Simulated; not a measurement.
Base system: HgSe in the zinc blende structure (space group F-43m, No. 216; a = 6.133 Å).

It is then changed as follows: cell and atoms relaxed at a pressure of 30 GPa.

Levels (PAW): PBEsol (420 eV, scalar-relativistic without spin-orbit coupling); r2SCAN (500 eV, scalar-relativistic without spin-orbit coupling).

The geometry is relaxed with PBEsol.

```
Item                Value
---------------  --------
PBEsol pressure  30.0 GPa
```

With r2SCAN at the same geometry, the pressure grows by 3.2 GPa (30.0 GPa → 33.2 GPa).

Single points use the geometry relaxed with PBEsol. Their cutoffs differ, which shifts pressures a little. Both levels find no gap and use a Γ-centred 9 × 9 × 9 mesh. Load acts through the strain it causes; cell and atoms are relaxed under it. Stability against distortions was not tested. Tetrahedral semiconductors of this kind turn to denser phases somewhere between about 1 and 50 GPa; those were not computed. Real HgSe has left the zinc blende structure well below 30 GPa, so this compressed cell is hypothetical. All final runs are without spin polarisation.
